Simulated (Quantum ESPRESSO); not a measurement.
# A worked fit of the energy of slabs against their depth, with one run withheld: a (001) slab of Sc (cut from a parent of space group no. 194; 4 atoms in the cell)

```xyz
4
Lattice="3.3199 0.0000 0.0000 -1.6600 2.8751 0.0000 0.0000 0.0000 21.9287" Properties=species:S:1:pos:R:3 pbc="T T T"
Sc     1.6600     0.9584     9.6429
Sc     0.0000     1.9168     7.0000
Sc     1.6600     0.9584    14.9287
Sc     0.0000     1.9168    12.2858
```
(The smallest cell of the table.)

Computed with PBE, SSSP 1.1.2 efficiency (PBE) pseudopotentials (plane waves; Quantum ESPRESSO).

Base settings: ecutwfc = 60 Ry; occupations = smearing; smearing = fermi-dirac; degauss = 0.0073499 Ry; mixing_mode = local-TF; potentials = {Sc: Sc_ONCV_PBE-1.0.oncvpsp.upf}; K_POINTS = automatic 5 5 1 0 0 0; conv_thr = 1e-09 Ry; mixing_beta = 0.3.

The starting cell has typed, rounded lattice constants, without a prior relaxation at this level. The slab is cut from that crystal, and its faces are unrelaxed. Its lattice was rescaled by up to half a per cent. Without a gap this mesh is coarse (it stands for a supercell whose shortest in-plane vector is 17 Å).

Deep slabs follow E = 2Aγ + N·e, so a straight line through E against N gives the surface energy without a separate bulk run; a round N·e is taken off to keep the numbers short. The area A is 9.545 Å².

| atoms N | E − N·(-1249.789 eV) (eV) |
|---|---|
| 4 | 0.9802 |
| 6 | 0.7367 |
| 8 | ? |
| 10 | 0.2477 |
| 12 | 0.0033 |

Problem. Fit the line to the 4 rows given and predict the withheld one.

Solution. Means: x̄ = 8.0000, ȳ = 0.49197. Σ(x − x̄)(y − ȳ) = -4.886 and Σ(x − x̄)² = 40.00, so b = -0.1221 and a = ȳ − b·x̄ = 1.4688; γ = a/2A = 1.233 J/m² (unrelaxed) and e = -1249.9111 eV per atom. The largest residual of the fitted rows is 0.00050. At x = 8 the line gives 0.4920 eV. The run gave 0.4920 eV, a miss of 0.0000 eV. The table is a window of a longer ladder. The rows were chosen because the form fits them, the withheld one included, so this shows the method and is no test of the form.

Left out of this page: 1 run of the series outside the window shown, repeating another row's setting, or not comparable.
